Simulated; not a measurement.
For LaAlO₃ (R-3c, No. 167), PBE-D3(BJ) (PAW) gives:

- lattice constant a: 5.372 Å
- c axis length: 13.098 Å

Problem. What does r²SCAN+rVV10 (PAW) give for the same quantities?

Solution. 
- lattice constant a: 5.352 Å (shrinks by 0.4 %)
- lattice parameter c: 13.075 Å (shrinks by 0.2 %)

Changes are worked out from the printed values.

Unless a cell is named, each level is at its own relaxed cell (PBE-D3(BJ) 10.91, r²SCAN+rVV10 10.81 Å³/atom).

The program's density-functional and Hartree–Fock values are scalar-relativistic unless marked +SOC, with PAW data made under PBE.
